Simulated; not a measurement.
Band structure of CaGaN (P4/nmm, 6 atoms in the cell).

```
CELL_PARAMETERS angstrom
      3.57006     0.00000     0.00000
      0.00000     3.57006     0.00000
      0.00000     0.00000     7.51493
ATOMIC_POSITIONS crystal
  Ca 0.50000 0.00000 0.64921
  Ca 0.00000 0.50000 0.35079
  Ga 0.00000 0.50000 0.91869
  Ga 0.50000 0.00000 0.08131
  N  0.00000 0.50000 0.67284
  N  0.50000 0.00000 0.32716
```

Computed with LDA (PW92), PAW files made with PBE (plane waves).

Settings: basis.ecutwfc = 420 eV; kpoints.mp_grid.grid = 8 8 4; hamiltonian.xc = lda; hamiltonian.pseudopotentials = {kind: paw} (the program's default PAW files); scf.occupations.method = gaussian; scf.occupations.width = 0.136 eV; kpoints.band_path.npoints = 8.

The starting cell comes from a database of computed structures (which also holds hypothetical and non-ambient phases and stackings), without a prior relaxation at this level. The run gives no clean gap (levels at the Fermi energy touch, overlap or are partly filled at this smearing), which alone does not show that the compound is a metal.

Levels in eV from the Fermi level, bands 25 to 32:
```
point     25     26     27     28     29     30    31    32
-----  -----  -----  -----  -----  -----  -----  ----  ----
Γ      -1.07  -0.75  -0.75   2.00   2.17   2.17  2.67  3.45
X      -1.78  -1.78  -1.70  -1.70   3.68   3.68  4.71  4.71
M      -1.87  -1.87  -1.38  -1.38  -0.84  -0.84  3.57  3.57
Z      -1.07  -0.81  -0.81   1.25   2.08   2.72  2.72  3.36
R      -2.19  -2.19  -1.71  -1.71   3.20   3.20  5.03  5.03
A      -2.08  -2.08  -0.82  -0.82  -0.04  -0.04  1.81  1.81
```

Bands cross the Fermi level along this path, so the cell is metallic at this level.

Keys are those of the program.
